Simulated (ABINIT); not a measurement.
## Worked example: self-consistent single point of Nb2C (P-3m1, 3 atoms in the cell) in ABINIT

Computed with PBEsol, norm-conserving pseudopotentials (PseudoDojo nc-sr-04 PBEsol standard) (plane waves; ABINIT).

The input file:

```
# Nb2C, PseudoDojo nc-sr-04 PBEsol standard
pp_dirpath "./"
pseudos "Nb.upf, C.upf"
acell 3*1.0 Angstrom
rprim
         3.1014588367    0.0000002879    0.0000000000
        -1.5507296677    2.6859419975    0.0000000000
         0.0000000000    0.0000000000    4.9211750000
natom 3
ntypat 2
znucl 41 6
typat 1 1 2
xcart
         2.9304537371    1.6918986166    6.9622001625
        -0.0000003141    3.3837966892    2.3374727988
         0.0000000000    0.0000000000    0.0000000000
ecut 41
ixc -116133
occopt 6
tsmear 0.00367493
nband 21
kptopt 1
ngkpt 10 10 6
nshiftk 1
shiftk 0 0 0
nstep 100
toldfe 1.0e-09
prtwf 0
prtden 0
enunit 1
```

Output, abridged:

```
 Symmetries : space group P-3 m 1 (#164); Bravais hP (primitive hexag.)

 -outvars: echo values of preprocessed input variables --------
            acell      1.8897261329E+00  1.8897261329E+00  1.8897261329E+00 Bohr
             ecut      4.10000000E+01 Hartree
           enunit           1
              ixc     -116133
         kptrlatt       10    0    0      0   10    0      0    0    6
          kptrlen      5.57980380E+01
            natom           3
            nband          21
            ngfft          36      36      54
             nkpt          72
            nstep         100
             nsym          12
           ntypat           2
           occopt           6
            rprim      3.1014588367E+00  2.8790000000E-07  0.0000000000E+00
                      -1.5507296677E+00  2.6859419975E+00  0.0000000000E+00
                       0.0000000000E+00  0.0000000000E+00  4.9211750000E+00
          spgroup         164
           toldfe      1.00000000E-09 Hartree
           tsmear      3.67493000E-03 Hartree
            typat      1  1  2
             xred      6.6666666667E-01  3.3333333333E-01  7.4864999891E-01
                       3.3333333333E-01  6.6666666667E-01  2.5135000109E-01
                       0.0000000000E+00  0.0000000000E+00  0.0000000000E+00
            znucl       41.00000    6.00000

== DATASET  1 ==================================================================

 Real(R)+Recip(G) space primitive vectors, cartesian coordinates (Bohr,Bohr^-1):
 R(1)=  5.8609078  0.0000005  0.0000000  G(1)=  0.1706220  0.0985087  0.0000000
 R(2)= -2.9304544  5.0756948  0.0000000  G(2)= -0.0000000  0.1970174  0.0000000
 R(3)=  0.0000000  0.0000000  9.2996730  G(3)=  0.0000000  0.0000000  0.1075307
 Unit cell volume ucvol=  2.7664835E+02 bohr^3
 Angles (23,13,12)=  9.00000000E+01  9.00000000E+01  1.20000000E+02 degrees

 getcut: wavevector=  0.0000  0.0000  0.0000  ngfft=  36  36  54
         ecut(hartree)=     41.000   => boxcut(ratio)=   2.01451

12 -116133 2 -1 1660                          pspcod,pspxc,lmax,lloc,mmax
     nproj     2     2     2

12 -116133 1 -1 1248                          pspcod,pspxc,lmax,lloc,mmax
     nproj     2     2     0

   1.07052505E+03                                ecore*ucvol(ha*bohr**3)

_setup2: Arith. and geom. avg. npw (full set) are    3469.258    3469.240

--- !BeginCycle
solver: {iscf: 7, nstep: 100, nline: 4, wfoptalg: 0, }
tolerances: {toldfe: 1.00E-09, }
...

     iter   Etot(hartree)      deltaE(h)  residm     vres2
 ETOT  1  -130.13981073125    -1.301E+02 1.511E-01 2.857E+03
 ETOT  2  -130.07812270767     6.169E-02 5.173E-02 3.933E+03
 ETOT  3  -130.56693845889    -4.888E-01 1.444E-02 1.186E+01
 ETOT  4  -130.56881581851    -1.877E-03 1.397E-02 3.031E-01
 ETOT  5  -130.56879436142     2.146E-05 1.431E-03 4.224E-01
 ETOT  6  -130.56887953414    -8.517E-05 1.569E-03 9.687E-03
 ETOT  7  -130.56888062363    -1.089E-06 2.899E-04 3.881E-05
 ETOT  8  -130.56888063132    -7.689E-09 3.923E-04 1.918E-05
 ETOT  9  -130.56888063429    -2.971E-09 2.736E-04 3.034E-08
 ETOT 10  -130.56888063430    -8.583E-12 4.008E-04 2.218E-09
 ETOT 11  -130.56888063429     2.132E-12 2.916E-04 6.181E-11

 At SCF step   11, etot is converged :
  for the second time, diff in etot=  2.132E-12 < toldfe=  1.000E-09

 Cartesian components of stress tensor (hartree/bohr^3)
  sigma(1 1)= -8.56093480E-05  sigma(3 2)=  0.00000000E+00
  sigma(2 2)= -8.56093488E-05  sigma(3 1)=  0.00000000E+00
  sigma(3 3)= -9.89858560E-05  sigma(2 1)=  1.10176904E-13

 ----iterations are completed or convergence reached----

 reduced coordinates (array xred) for    3 atoms
       0.666666666667      0.333333333333      0.748649998914
       0.333333333333      0.666666666667      0.251350001086
       0.000000000000      0.000000000000      0.000000000000
 cartesian forces (eV/Angstrom) at end:
    1      0.00000000000000     0.00000000000000     0.08259801231899
    2      0.00000000000000     0.00000000000000    -0.08259801231899
    3     -0.00000000000000    -0.00000000000000    -0.00000000000000
 frms,max,avg= 3.8937076E-02 8.2598012E-02   0.000E+00  0.000E+00  0.000E+00 e/A
 length scales=  1.889726132886  1.889726132886  1.889726132886 bohr
              =  1.000000000000  1.000000000000  1.000000000000 angstroms
 Fermi (or HOMO) energy (eV) =  14.20597   Average Vxc (eV)= -13.21710
 Eigenvalues (   eV  ) for nkpt=  72  k points:
 kpt#   1, nband= 21, wtk=  0.00167, kpt=  0.0000  0.0000  0.0000 (reduced coord)
 -40.51432  -40.35091  -17.15921  -16.28776  -16.28776  -16.15645  -16.15645  -16.07459
   2.50356    8.32180   10.77948   10.77948   12.37121   14.11604   14.55173   14.55173
  15.05664   15.05664   16.27068   16.27068   17.12212
 prteigrs : prtvol=0 or 1, do not print more k-points.

--- !EnergyTerms
comment             : Components of total free energy in Hartree
kinetic             :  4.01796367470782E+01
hartree             :  1.58960269361036E+01
xc                  : -2.81187190303634E+01
Ewald energy        : -1.04533328776162E+02
psp_core            :  3.86962376773723E+00
local_psp           : -7.33078241843289E+01
non_local_psp       :  1.54456577292716E+01
internal            : -1.30568926810664E+02
'-kT*entropy'       :  4.61763699113385E-05
total_energy        : -1.30568880634294E+02
total_energy_eV     : -3.55295993111028E+03
band_energy         : -7.98784617661179E+00
...

-Cartesian components of stress tensor (GPa)         [Pressure=  2.6499E+00 GPa]
- sigma(1 1)= -2.51871355E+00  sigma(3 2)=  0.00000000E+00
- sigma(2 2)= -2.51871358E+00  sigma(3 1)=  0.00000000E+00
- sigma(3 3)= -2.91226394E+00  sigma(2 1)=  3.24151588E-09

 Calculation completed.
```

The run converged in 11 iterations.

The starting cell comes from a database of computed structures (which also holds hypothetical and non-ambient phases and stackings), without a prior relaxation at this level. Its lattice was rescaled by a random factor within 2.5 % of one. Spin polarisation is off.

Cost on one core of a shared machine: roughly 2 min.
